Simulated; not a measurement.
# Input and output of a self-consistent single point for LiCl (Fm-3m, 2 atoms in the cell) (unnamed code)

Method: PBE0, PAW files made with PBE (plane waves; the unnamed code).

The input file:

Unnamed-code input:
```yaml
crystal:
  lattice:
    - [0.000000, 2.505513, 2.505513]
    - [2.505513, 0.000000, 2.505513]
    - [2.505513, 2.505513, 0.000000]
  atoms:
    - { symbol: Li, position_ang: [0.000000, 0.000000, 0.000000] }
    - { symbol: Cl, position_ang: [2.505513, 2.505513, 2.505513] }
basis:
  ecutwfc: 420.0 eV
kpoints:
  mp_grid: { grid: [11, 11, 11] }
hamiltonian:
  xc: pbe0
  pseudopotentials: { paw: { folder: ./paw }, kind: paw }
scf:
  occupations: { method: fixed }
output:
  forces: true
  eigenvalues: true
  stress: true
```

Log, with long lists cut:

```
WARN output.stress: scf.convergence.dr2_threshold = 1e-7 eV (the SCF's general default) is looser than the 2e-10 eV advised for a printed stress (1e-10 eV for …
WARN output.stress: scf.exx.energy_threshold = 1e-6 eV is looser than the 2e-8 eV advised for a stress under a hybrid functional (1e-8 eV for each atom of the …
WARN dft: RAYON_NUM_THREADS=1 ignored (pool sized by the plan → 1); use --threads N
Pseudopotentials: kind: paw
Pseudopotential: Li, paw, valence charge 3
Pseudopotential: Cl, paw, valence charge 7
davidson cushion auto → on  (no smearing: the cushion is to keep the highest requested band from converging to the state above it …
Crystal: 2 atoms, lattice volume = 31.457 Å³
Basis set: ecut = 420 eV, 609 PW (Γ), exchange–correlation on 48×48×48 points (8 copies of the dense FFT grid, shifted against one another)
Bands: 9, of which v1, the nominal top of the filled ones, is band 5 counted from 1 (4 counted from 0)
Symmetry: 48 space group operations
Space group: Fm-3m (ITA 225), of the structure as read, at distance tolerance 3.2e-5 Å
k-points: 56 of 1331
PAW frozen core: Cl, regenerated for the run's functional, and the local potential with it
Initial density: superposition of atomic densities (chi_scale 0.1, normalization cell, long waves kept (reshape's long-wave potential 0.00 eV rms))
Initial wavefunctions: pseudopotential atomic-orbital guess
Eigensolver: davidson
Functional: x = pbe(κ = 0.804, μ = 0.2195149727645171), c = pbe(β = 0.06672455060314922), warm-up for x = 0.75 pbe(κ = 0.804, μ = 0.2195149727645171) + 0.25 exact, c = pbe(β = 0.06672455060314922)
   [... inner SCF lines left out ...]
SCF 1 stopped early in 3 iterations: F = -1287.808245 eV  dr2 = 2.32e-3
Functional: x = 0.75 pbe(κ = 0.804, μ = 0.2195149727645171) + 0.25 exact, c = pbe(β = 0.06672455060314922)
Exchange kernel: α = 0.2500, full range, Wigner–Seitz truncation, v(0) = 41800.1164 eV·Å³, q-mesh 11×11×11, nearest image of the exchange supercell L = 38.98 …
SCF 2 stopped early in 6 iterations: F = -1288.927906 eV  dr2 = 4.19e-7
hybrid outer 1: dexx = +2.084e-3 eV, tail = 3.84e-6 eV
Exchange kernel: α = 0.2500, full range, Wigner–Seitz truncation, v(0) = 41800.1164 eV·Å³, q-mesh 11×11×11, nearest image of the exchange supercell L = 38.98 …
SCF 3 converged in 2 iterations: F = -1288.927946 eV  dr2 = 7.41e-9
hybrid outer 2: dexx = +4.126e-8 eV, tail = 1.74e-8 eV, Δε = 1.09e-3 eV (about 8.44e-5 eV left of the loop's levels)
hybrid SCF converged: 2 outer / 8 inner (+3 warm-up), last move |dexx| = 4.13e-8 eV, tail = 1.74e-8 eV
Stability not checked (fock_operator)
Free energy (F): -1288.927946 eV
Frozen-core exchange: fock
Harris-Foulkes:  -1288.927946 eV  (|F-HF|=8.30e-10)
Internal energy: -1288.927946 eV  (E = F + TS)
E sigma→0 (E₀):  -1288.927946 eV
Fermi energy:    0.962136 eV
--- Per-component energies (eV) ---
  E_band       = -120.527912
  E_kinetic    = 170.938424
  E_local      = -312.504084  (includes V_loc(G=0)·N_el)
  E_nonlocal   = 11.483410
  E_hartree    = 91.210577
  E_xc         = -90.779929
  E_vxc        = -100.287996  (∫ρ·V_xc dr)
  E_exx        = -31.071719  (= α·E_x^exact, valence–valence)
  E_paw        = -680.264492  (= ΣΔE_a)
  E_vpaw       = -10.436554  (= ΣTr[D̂ρ^β])
  E_aug_tail   = 0.000367  (compensation charges beyond the density's cutoff)
  E_ewald      = -447.836107
  E_core_change = -0.104394  (= ΣΔE_core)
  E_smearing   = -0.000000  (= −TS)
  E_closure    = 0.000000  (closes the sum)
  Σ components = -1288.927946   (vs F -1288.927946, Δ=0.00e0)
--- Forces (eV/Å), atoms counted from 1 ---
  atom   1  Li     0.00000000    -0.00000000     0.00000000
  atom   2  Cl     0.00000000     0.00000000    -0.00000000
  max |Σ_I F_I| component: 1.01e-29 eV/Å
--- Stress (GPa, compression-positive) ---
        2.284956       0.000000      -0.000000
        0.000000       2.284956      -0.000000
        0.000000      -0.000000       2.284956
  P = ⅓ Tr σ = 2.2850 GPa (22.850 kbar)
  The stress holds the Pulay correction. Without it, at fixed plane waves, as pw.x and ABINIT print it: P = 2.2726 GPa
--- Band table (eV; the first three rows and the last of 56) ---
  k-point 0: bands = ["-45.2253", "-14.0221", "0.9600", "0.9600", "0.9600", "9.8538", "15.1466", "15.1466", "15.1466"]
  k-point 1: bands = ["-45.2249", "-13.9706", "0.6127", "0.9321", "0.9321", "10.1424", "14.6545", "15.2059", "15.2059"]
  k-point 2: bands = ["-45.2240", "-13.8277", "-0.2179", "0.8598", "0.8598", "10.5947", "14.2116", "14.6964", "14.6964"]
  k-point 55: bands = ["-45.2193", "-12.9895", "-1.7388", "-1.4997", "-0.2622", "12.5403", "13.5366", "14.0979", "14.2186"]
```

The run converged, with 11 iterations in all over 3 SCF loops.

The starting cell comes from a database of computed structures (which also holds hypothetical and non-ambient phases and stackings), without a prior relaxation at this level. Its lattice was rescaled by a random factor within 2.5 % of one. The unnamed code's pressure includes its estimate of the finite-basis (Pulay) stress.

Cost on one core of a shared machine: roughly 80 s.
